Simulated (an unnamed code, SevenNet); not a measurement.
For CaCd2P2 (P-3m1, No. 164, 5 atoms in the cell; start mp-9570), the machine-learned potential SevenNet-l3i5 (trained on PBE and PBE+U data) gives:

```
Quantity                          Value
------------------------------  -------
equilibrium lattice constant a  4.327 Å
c axis length                   7.057 Å
```

Question: What does PBEsol (unnamed code, PAW) give for the same quantities?

Answer: 
- lattice constant a: 4.246 Å (shrinks by 1.9 %)
- lattice parameter c: 6.930 Å (decreases by 1.8 %)

Changes are worked out from the printed values.

Unless a cell is named, each level is at its own relaxed cell (SevenNet-l3i5 22.88, PBEsol 21.64 Å³/atom).

Caveats: the relaxation could not lower the start's symmetry, so the cell can be a saddle point above a distorted one (SevenNet-l3i5, PBEsol). The unnamed code's density-functional and Hartree–Fock values are scalar-relativistic unless marked +SOC, with PAW data made under PBE.

A start named mp-… is a Materials Project structure, which need not be a measured phase.
